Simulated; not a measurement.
Start from PbF₂ in the fluorite structure (space group Fm-3m, No. 225; a = 6.0007 Å). Axes: x, y, z lie along the cube axes.

Method: PBE, no spin-orbit coupling.

For the base:

| Quantity | Result |
|---|---|
| Band gap | 4.42 eV |
| Volume per atom | 18.01 Å³ |
| Smallest direct gap | 4.56 eV |

One thing is altered: biaxial strain +2.00 %, plane normal [001], relaxed out of plane (Cartesian); in-plane vectors clamped, the third vector and the atoms free.

Question: What does the calculation give for the band gap, volume per atom, in-plane stress and smallest direct gap after the change?

Answer: The band gap shrinks by 0.14 eV, from 4.42 eV to 4.28 eV; the volume per atom goes up by 0.387 Å³ to 18.39 Å³; the mean in-plane stress (compression positive) comes out as -2.1 GPa; the smallest direct gap shrinks by 0.04 eV, from 4.56 eV to 4.52 eV.

With Pb present, leaving out spin-orbit coupling can change the band edges. No phonon test of stability was made.
